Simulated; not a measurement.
Response to strain in BeSe

Consider BeSe in the zinc blende structure (space group F-43m, No. 216; a = 5.129 Å). Axes: x, y, z lie along the cube axes.

Strains are applied to the cell with the x and y lengths held at their base values, and any free atomic positions relax.

Calculations: PBEsol/PAW, no spin-orbit coupling.

Notes on the quantities. energy relative to the base: free energy F.

| change | band gap | gap character | electron mass | shortest interatomic distance | energy relative to the base |
|---|---|---|---|---|---|
| base | 2.47 eV | indirect, Γ → X | 0.84 mₑ along k, 0.26 mₑ across (at X) | 2.221 Å | 0 meV/atom |
| uniaxial strain ε_zz = −3.00 % | 2.15 eV | indirect, Γ → M | 0.79 mₑ along k, 0.27 mₑ across (at X) | 2.199 Å | +6.3 meV/atom |
| uniaxial strain ε_zz = −2.00 % | 2.26 eV | indirect, Γ → M | 0.80 mₑ along k, 0.26 mₑ across (at X) | 2.206 Å | +2.8 meV/atom |
| uniaxial strain ε_zz = −1.00 % | 2.36 eV | indirect, Γ → M | 0.82 mₑ along k, 0.26 mₑ across (at X) | 2.214 Å | +0.7 meV/atom |
| uniaxial strain ε_zz = −0.50 % | 2.41 eV | indirect, Γ → M | 0.83 mₑ along k, 0.26 mₑ across (at X) | 2.217 Å | +0.2 meV/atom |
| uniaxial strain ε_zz = +0.50 % | 2.46 eV | indirect, Γ → X | 0.84 mₑ along k, 0.26 mₑ across (at X) | 2.225 Å | +0.2 meV/atom |
| uniaxial strain ε_zz = +1.00 % | 2.45 eV | indirect, Γ → X | 0.84 mₑ along k, 0.26 mₑ across (at X) | 2.228 Å | +0.7 meV/atom |
| uniaxial strain ε_zz = +1.50 % | 2.44 eV | indirect, Γ → X | 0.84 mₑ along k, 0.27 mₑ across (at X) | 2.232 Å | +1.5 meV/atom |
| uniaxial strain ε_zz = +2.50 % | ? | indirect, Γ → X | 0.85 mₑ along k, 0.27 mₑ across (at X) | ? | ? |
| uniaxial strain ε_zz = +3.00 % | 2.41 eV | indirect, Γ → X | 0.85 mₑ along k, 0.27 mₑ across (at X) | 2.243 Å | +6.1 meV/atom |

Question: Fill in the withheld entries from the trend.

Answer: 
- uniaxial strain ε_zz = +2.50 %, band gap: 2.42 eV
- uniaxial strain ε_zz = +2.50 %, shortest interatomic distance: 2.240 Å
- uniaxial strain ε_zz = +2.50 %, energy relative to the base: +4.2 meV/atom

Effective masses come from finite differences of ±0.01 Å⁻¹. Along k means along the line from Γ to the band edge. Stability against distortions was not tested. Labels under gap character are those of the standard path for the cell's own space group: in the strained cells, M is the cubic X point along z, and X stands for the cubic X points along x and y. The electron mass column keeps the cubic label X for all of them.
